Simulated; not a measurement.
Consider a (001) superlattice of 10 layers of GaN and 4 of TiC (both in the rock salt type), in-plane lattice that of TiC; the cell holds Ga10N10Ti4C4 (GaN held in this type, which need not be the stable form). TiC is a metal, and barriers are from its Fermi level to the edges of the other layer.

The numbers are results of PBE (plane waves to 420 eV, PAW), not measurements. Scalar-relativistic, without spin–orbit coupling; the runs are not spin-polarised. Its k-point mesh 12×12×2, Fermi–Dirac width 0.05 eV.

Predict its period and band alignment.


```
Property                                                                                Value
----------------------------------------------------------------------  ---------------------
period                                                                                29.81 Å
in-plane lattice vector                                                               3.064 Å
strain of bulk GaN held on this lattice, in plane and along the normal  +1.52 %, then -1.44 %
hole barrier (PBE)                                                                    0.24 eV
electron barrier (PBE)                                                               -0.11 eV
```
